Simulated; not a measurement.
**Si interstitial in monoclinic HfO2**

These are PBE, PAW (plane waves to 420 eV) values and carry that method's errors. Cell: 96 sites, 2×2×2 repeats of a cell of 12 atoms; final energies on a 2×2×2 shifted mesh. Site at the start: void with 3O nearest, no. 1. Charged cells carry a point-charge image correction with potential alignment at far atoms. Dielectric constants: PBE linear response of the host. Host gap at this level: 4.04 eV. Finite-size and sampling errors can reach tenths of an eV here. PBE underestimates the host's gap, which shifts levels and can delocalise carriers. Spin–orbit coupling is left out, which matters for these heavy elements. Each state is the lowest found from its start.

Formation energies E_f are given with the Fermi level at the valence-band maximum. Chemical conditions: Hf-rich (Δμ(Si) = -2.22 eV, bounded by Hf2Si (I4/mcm); only phases computed here count, gases as isolated molecules at 0 K); O-rich (Δμ(Si) = -8.45 eV, bounded by HfSiO4 (I4_1/amd); only phases computed here count, gases as isolated molecules at 0 K). Reference phases: Si: silicon.

The name describes the start; the neighbours show where the atoms ended.

Charges with a result: +3, +2, +1. Others weren't obtained, and one of them could lie lower, also by skipping a charge.

```csv
charge,moment (μB),point group,largest move off a lattice site (Å),neighbours of the last Si atom of the defect at the end (Å),image correction with alignment (eV),"E_f, Hf-rich (eV)","E_f, O-rich (eV)"
+3,1.0,C1,0.44,"O 1.67, O 1.71, O 1.73, O 1.88",1.24,-0.65,5.58
+2,not spin-polarised,C1,0.48,"O 1.69, O 1.71, O 1.76, O 2.28",0.66,0.98,7.21
+1,1.0,C1,0.44,"O 1.74, O 1.75, O 1.83, O 2.20",0.25,4.55,10.78
```

Point groups are those of the whole cell at tolerances of 0.03 and 0.1 Å ("near" where only the looser one holds); none is given for unsettled states.

Transition levels above the valence-band maximum: ε(+3/+2) = 1.63 eV; ε(+2/+1) = 3.57 eV. On the lower envelope of the bound states, inside the gap: (+3/+2) at 1.63 eV; (+2/+1) at 3.57 eV.

Flagged in the runs: a host whose relaxation on this sampling wasn't shown to rest, a strain field that reaches the edge of the cell.
